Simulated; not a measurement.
We look at the strain energy of Ti2O3, cell A over cell B. The value is E(A) − E(B), in meV per atom.

A: Ti2O3 (corundum, R-3c), 30 atoms in the cell, strained: lattice held at the given values; metallic (partly filled levels) with PBE; spin state with PBE: run without spin, k-point mesh 7×7×2 on the run's own vectors.
```
CELL_PARAMETERS angstrom
      5.07429     0.00000     0.00000
     -2.53714     4.39446     0.00000
      0.00000     0.00000    13.95429
ATOMIC_POSITIONS crystal
  Ti 0.66667 0.33333 0.17873
  Ti 0.66667 0.33333 0.48794
  Ti 0.33333 0.66667 0.32127
  Ti 0.00000 0.00000 0.34540
  O  0.64627 0.66667 0.41667
  O  0.68706 0.00000 0.25000
  O  0.33333 0.97960 0.41667
  O  0.00000 0.68706 0.25000
  O  0.02040 0.35373 0.41667
  O  0.31294 0.31294 0.25000
  Ti 0.33333 0.66667 0.51206
  Ti 0.33333 0.66667 0.82127
  Ti 0.00000 0.00000 0.65460
  Ti 0.66667 0.33333 0.67873
  O  0.31294 0.00000 0.75000
  O  0.35373 0.33333 0.58333
  O  0.00000 0.31294 0.75000
  O  0.66667 0.02040 0.58333
  O  0.68706 0.68706 0.75000
  O  0.97960 0.64627 0.58333
  Ti 0.00000 0.00000 0.84540
  Ti 0.00000 0.00000 0.15460
  Ti 0.66667 0.33333 0.98794
  Ti 0.33333 0.66667 0.01206
  O  0.97960 0.33333 0.08333
  O  0.02040 0.66667 0.91667
  O  0.66667 0.64627 0.08333
  O  0.33333 0.35373 0.91667
  O  0.35373 0.02040 0.08333
  O  0.64627 0.97960 0.91667
```

B: Ti2O3 (corundum, R-3c), 30 atoms in the cell, strained: lattice held at the given values; metallic (partly filled levels) with PBE; spin state with PBE: run without spin, k-point mesh 7×7×2 on the run's own vectors.
```yaml
crystal:
  lattice:
    - [5.14381, 0.00000, 0.00000]
    - [-2.57190, 4.45467, 0.00000]
    - [0.00000, 0.00000, 13.57965]
  atoms:
    - { symbol: Ti, position: [0.66667, 0.33333, 0.17950] }
    - { symbol: Ti, position: [0.66667, 0.33333, 0.48717] }
    - { symbol: Ti, position: [0.33333, 0.66667, 0.32050] }
    - { symbol: Ti, position: [0.00000, 0.00000, 0.34616] }
    - { symbol: O, position: [0.64626, 0.66667, 0.41667] }
    - { symbol: O, position: [0.68707, 0.00000, 0.25000] }
    - { symbol: O, position: [0.33333, 0.97960, 0.41667] }
    - { symbol: O, position: [0.00000, 0.68707, 0.25000] }
    - { symbol: O, position: [0.02040, 0.35374, 0.41667] }
    - { symbol: O, position: [0.31293, 0.31293, 0.25000] }
    - { symbol: Ti, position: [0.33333, 0.66667, 0.51283] }
    - { symbol: Ti, position: [0.33333, 0.66667, 0.82050] }
    - { symbol: Ti, position: [0.00000, 0.00000, 0.65384] }
    - { symbol: Ti, position: [0.66667, 0.33333, 0.67950] }
    - { symbol: O, position: [0.31293, 0.00000, 0.75000] }
    - { symbol: O, position: [0.35374, 0.33333, 0.58333] }
    - { symbol: O, position: [0.00000, 0.31293, 0.75000] }
    - { symbol: O, position: [0.66667, 0.02040, 0.58333] }
    - { symbol: O, position: [0.68707, 0.68707, 0.75000] }
    - { symbol: O, position: [0.97960, 0.64626, 0.58333] }
    - { symbol: Ti, position: [0.00000, 0.00000, 0.84616] }
    - { symbol: Ti, position: [0.00000, 0.00000, 0.15384] }
    - { symbol: Ti, position: [0.66667, 0.33333, 0.98717] }
    - { symbol: Ti, position: [0.33333, 0.66667, 0.01283] }
    - { symbol: O, position: [0.97960, 0.33333, 0.08333] }
    - { symbol: O, position: [0.02040, 0.66667, 0.91667] }
    - { symbol: O, position: [0.66667, 0.64626, 0.08333] }
    - { symbol: O, position: [0.33333, 0.35374, 0.91667] }
    - { symbol: O, position: [0.35374, 0.02040, 0.08333] }
    - { symbol: O, position: [0.64626, 0.97960, 0.91667] }
```

Plane-wave PAW calculations with the program, its PAW set soft_1, cutoff 420 eV, 500 eV for r2SCAN. The structures are at rest with PBE, within the held lattices; other levels are single points on them. Neutral cells; Fermi-Dirac smearing of at most 0.05 eV in the solids, energies taken to zero width. The lattices are those relaxed with PBE or held as stated, so at other levels the solids can be strained, which adds to the spread. Larger cells are relaxed from a start prepared with the learned potential CHGNet till forces fall under 0.03 eV/Å, which some starts already meet. A dispersion term (D3(BJ), or D4 for r2SCAN) was computed beside these levels and is taken off wherever the name lacks it. Space groups of crystals are read within 0.01 Å. No zero-point or thermal terms. Cells are local rest points, mostly with their start's symmetry.

Task: What is the computed value (PBE)?

Result: -5 meV/atom for A less B, so Ti2O3 (corundum, R-3c) (A) lies lower.

Task: What do the other levels give, and how wide is the spread?

Result: 
| Method | value (meV/atom) | less PBE |
|---|---|---|
| r2SCAN | -1 | 4 |

The levels shown span only 4 meV/atom, too little to tell them apart.
